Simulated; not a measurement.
Some atoms of an NVE trajectory of WS2 (2H layers), cell W32S64, started from the crystal [in the run: it stayed crystalline; mean temperature 508 K (target 520 K); density 7.62 g/cm³, volume +2 % from the start crystal's]; time step 2.0 fs, velocity Verlet. Computed with PBE + D3(BJ) (plane waves, PAW). On the run's last frame a denser k-mesh moved the forces by 0.022 eV/Å rms, the static pressure by -0.42 GPa and the free energy by -19 meV/atom, which is about how far such values are converged.

| atom | mass (u) | x y z (Å) | v (Å/fs) | F (eV/Å) |
|---|---|---|---|---|
| S32 | 32.060 | 3.15281 3.61059 1.55282 | -0.003223 0.005320 0.006851 | -0.5711 0.0455 0.0915 |
| S54 | 32.060 | 7.83351 4.53883 10.93780 | 0.000846 -0.005872 -0.005347 | 0.5631 -0.3185 -0.6173 |
| W72 | 183.840 | 7.89994 10.18364 3.05956 | 0.000283 0.001736 0.002937 | -0.5576 -2.0987 1.7584 |
| W94 | 183.840 | 9.50474 7.37106 3.11620 | 0.000818 -0.000734 -0.000291 | 0.0891 -0.6868 -0.5771 |

Problem. Give their positions one step later.

Solution. x' = x + vΔt + FΔt²/(2m), with 1 eV/(Å·u) = 0.0096485 Å/fs².
| atom | x' y' z' (Å) |
|---|---|
| S32 | 3.14602 3.62126 1.56658 |
| S54 | 7.83554 4.52689 10.92673 |
| W72 | 7.90045 10.18689 3.06562 |
| W94 | 9.50639 7.36951 3.11556 |
